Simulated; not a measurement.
Step by step: energy of the reaction between neutral defects in SiC (4H, P6₃mc)

Subject: the energy of the reaction between neutral defects in SiC (4H, P6₃mc). Reaction: cell B + Si (diamond) → cell A. The sign is products less reactants.

A: a supercell of 72 sites of SiC (4H, P6₃mc) with Al off the lattice sites (3 C at 1.93 Å and 6 Si at 2.31–2.40 Å); an odd number of electrons; spin state with PBE: no moments.

B: a supercell of 72 sites of SiC (4H, P6₃mc) with Al on a Si site (4 C at 1.98 Å); an odd number of electrons; spin state with PBE: no moments.

The program with PAW potentials; structures come from PBE relaxations, nuclei static, no net charge. The program runs with its default PAW set. Other levels take these structures. The lattices are those relaxed with PBE, so at other levels the solids can be strained, which adds to the spread. Larger cells are relaxed from a start prepared with the learned potential CHGNet, on a coarser mesh till forces fall under 0.03 eV/Å, which some starts already meet. A dispersion term (D3(BJ), or D4 for r2SCAN) was computed beside these levels and is taken off wherever the name lacks it. The PAW files were made for PBE and serve at the other functionals too. Space groups of crystals are read within 0.01 Å. Cell B has symmetry P3m1 within 0.02 Å and got no random move, so less symmetric positions, which may lie lower, weren't tried.

Total energies of the cells in eV, at zero smearing width. They compare only within one column; the weights balance every element.

```tsv
cell	atoms	weight	r2SCAN	LDA
A: SiC:Al_i	73	+1	-32619.25262	-31183.96358
B: SiC:Al_Si	72	−1	-31987.59784	-30581.29018
Si (diamond)	2	−1/2	-1278.13039	-1217.27963
```

r2SCAN: (-32619.25262) − (-31987.59784) − 1/2 × (-1278.13039) = 7.410 eV.

LDA: (-31183.96358) − (-30581.29018) − 1/2 × (-1217.27963) = 5.966 eV.

What follows from the r2SCAN value: Per mole of the reaction as written, 7.410 eV × 96.485 = 715.0 kJ.
